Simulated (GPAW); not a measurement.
Short convergence ladders for ZrB2 (P6mm, 3 atoms in the cell)

```
CELL_PARAMETERS angstrom
      1.59292    -2.75903     0.00000
      1.59292     2.75903     0.00000
      0.00000     0.00000     3.54765
ATOMIC_POSITIONS crystal
  Zr 0.00000 0.00000 0.01409
  B  0.33333 0.66667 0.50000
  B  0.66667 0.33333 0.50000
```

Base method: PBE, GPAW PAW datasets PBE (gpaw-data 1.0.1) (plane waves; GPAW 25.7.0).

Base settings: mode = pw; ecut = 900 eV; xc = PBE; kpts = 6 6 4; mesh shift (steps) = 0 0 0; occupations.name = fermi-dirac; occupations.width = 0.1 eV; nbands = -9; symmetry.symmorphic = false; symmetry.tolerance = 0.0005.

The count of work is k-points × plane waves × bands × iterations; it is no time. Core times come from one kind of shared machine, to one figure; runs under 30 s give none.

**The k-point mesh at a smearing width of 0.05 eV**

In this ladder: occupations.width = 0.05 eV.

The second cell is the first with its lattice scaled by 0.98.

Only quantities that move along the ladder and can be compared are tabulated.

| kpts | free energy less the last step's (meV/atom) | energy of the compressed cell less the first (meV/atom) | largest difference of a force vector from the last step's (eV/Å) | count of work / last | core time / last (rough) |
|---|---|---|---|---|---|
| 4 4 3 | 15.82 | 17.88 | 0.025 | 0.038 | – |
| 5 5 4 | 8.62 | 17.55 | 0.047 | 0.071 | – |
| 6 6 5 | 14.82 | 17.64 | 0.044 | 0.100 | – |
| 9 9 7 | 3.45 | 17.17 | 0.000 | 0.23 | 0.3 |
| 13 13 10 | 0.04 | 16.95 | 0.007 | 0.60 | 0.7 |
| 16 16 12 | 0.00 | 16.90 | 0.000 | 1.0 | 1 |

Coarsest kpts that holds the free energy within 5 meV/atom of the last step, with all finer ones: 9 9 7, at 0.23 of the last step's count of work and about 0.3 of the last step's time; the step before is off by 15 meV/atom.

Coarsest kpts that holds the energy of the compressed cell less the first within 0.2 meV/atom of the last step, with all finer ones: 13 13 10; the step before is off by 0.27 meV/atom.

Coarsest kpts that holds the forces within 0.02 eV/Å of the last step, with all finer ones: 9 9 7, at 0.23 of the last step's count of work and about 0.3 of the last step's time; the step before is off by 0.044 eV/Å.

The energy difference between the two cells stays within 1 meV/atom of the last step's from 4 4 3 on, the total only from 13 13 10 on: much of the error is common to both cells and cancels.

**The width of Methfessel-Paxton smearing**

In this ladder: kpts = 10 10 7; occupations.name = methfessel-paxton; occupations.order = 1.

Narrow widths need finer meshes than wide ones, so the last steps can hold mesh noise.

Only quantities that move along the ladder and can be compared are tabulated; pressure and forces are left out, as mesh noise rules them at narrow widths.

```csv
occupations.width,free energy less the last step's (meV/atom)
1 eV,4.87
0.5 eV,-1.16
0.3 eV,-0.61
0.1 eV,0.00
```

State of the free energy at the end of the ladder: still drifting one way, by 1.2 meV/atom over the last two steps, so the last step is no safe reference.

On the base run: the starting cell has typed, rounded lattice constants, without a prior relaxation at this level. Its lattice was rescaled by up to half a per cent. One atom was moved a little off its site on purpose. Without a gap this mesh is coarse (it stands for a supercell whose shortest vector is 14 Å).

Left out of this page: 2 runs of the series outside the window shown, repeating another row's setting, or not comparable.
